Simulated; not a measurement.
**Response to strain in ZnSe**

Take ZnSe in the zinc blende structure (space group F-43m, No. 216; a = 5.733 Å) as the base. Axes: x, y, z lie along the cube axes.

Strains are applied to the cell and any free atomic positions relax; under stress the whole cell relaxes.

Method: PBE (PAW; 420 eV plane waves; spin-orbit coupling left out).

| variant | shortest interatomic distance | band gap | pressure |
|---|---|---|---|
| base | 2.482 Å | 1.15 eV | -0.01 GPa |
| isotropic strain −3.01 % | 2.408 Å | 1.52 eV | 6.39 GPa |
| uniaxial strain ε_xx = −0.59 % | 2.478 Å | 1.16 eV | 0.33 GPa |
| uniaxial strain ε_yy = +1.39 % | ? | ? | ? |
| uniaxial stress, 1 GPa compression along z | 2.478 Å | 1.10 eV | – |

Q: Complete the table.

A: 
- uniaxial strain ε_yy = +1.39 %, shortest interatomic distance: 2.494 Å
- uniaxial strain ε_yy = +1.39 %, band gap: 1.08 eV
- uniaxial strain ε_yy = +1.39 %, pressure: -0.77 GPa

Beyond what the load breaks, stability against distortions was not tested.
